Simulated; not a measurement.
Defect migration in Ta3N5 (Cmcm): N vacancy, charge state +3. The step: one N atom jumps into the vacancy from a nearby N site; the atom moves 2.49 Å along (-0.47, 0.10, 0.13) of the unit cell; the moving atom starts with neighbours Ta at 2.05, Ta at 2.14, Ta at 2.18, Ta at 2.21 Å and ends with Ta at 2.05, Ta at 2.14, Ta at 2.18, Ta at 2.21 Å. A PBE band (plane-wave PAW, the Γ point alone, 96 host sites, 81 SCF runs with any check of the saddle's order, static, no finite-size correction) gives a forward barrier of 1.26 eV. The check of the saddle point's order was inconclusive, and it lies on a symmetry element of the cell, where a band can be held. The charge state is imposed; whether it is stable for some Fermi level was not computed. Forms of the defect that were not tried may lie lower. The start lies 0.42 eV above the lowest site run (PBE).

Single points at the band's start and saddle point can refine it. Rough cost of one point, in units of the band's mean SCF on the same machine:

```json
[
 {"Level": "PBE, a 2×2×2 k-point mesh shifted by half a step", "Cost of one point": "about 10"},
 {"Level": "r2SCAN at 500 eV, the Γ point alone", "Cost of one point": "about 3"}
]
```

Problem. Which of these move the barrier by more than 0.1 eV, and how far does each move it?

Solution. PBE, a 2×2×2 k-point mesh shifted by half a step: +0.14 eV; r2SCAN at 500 eV, the Γ point alone: +0.01 eV. Each functional is compared with PBE at the same k-points.

The program is an electronic-structure code.
